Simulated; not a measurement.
The cell is made up: elements placed on another compound's structure type, so the phase may be hypothetical.

Tunnelling through a barrier is set by its complex band structure: the current falls as exp(−2κd) with the smallest κ.

Here is the system:

```yaml
crystal:
  lattice:
    - [3.42306, 0.00000, 0.00000]
    - [1.71153, 2.96446, 0.00000]
    - [0.00000, 0.00000, 7.40475]
  atoms:
    - { symbol: B, position: [0.00000, 0.50000, 0.66667] }
    - { symbol: B, position: [0.50000, 0.00000, 0.00000] }
    - { symbol: B, position: [0.50000, 0.50000, 0.33333] }
    - { symbol: As, position: [0.00000, 0.50000, 0.16667] }
    - { symbol: As, position: [0.50000, 0.00000, 0.50000] }
    - { symbol: As, position: [0.50000, 0.50000, 0.83333] }
```

Space group of this cell: P6_422. The cell was relaxed by PBE-D3(BJ); by r2SCAN its mean pressure is 3.2 GPa.

Transport runs along the normal of the first two printed cell vectors.

The gap is the functional's own, uncorrected, and κ follows it; spin-orbit coupling is left out. Mid-gap values are interpolated between the computed energies.

Question: Give the band gap and the smallest decay constant κ at mid-gap that r2SCAN yields.

Answer: Gap 0.61 eV on a 12×12×4 mesh; κ is about 0.12 1/Å. The zone centre and (0.500, 0.000) of the in-plane reciprocal vectors are nearly level there: at the nearest computed energy, 0.325 eV above the valence top, their slowest states have κ = 0.123 and 0.119 1/Å. Below mid-gap the zone centre decays slowest, towards the conduction band (0.500, 0.000) does.
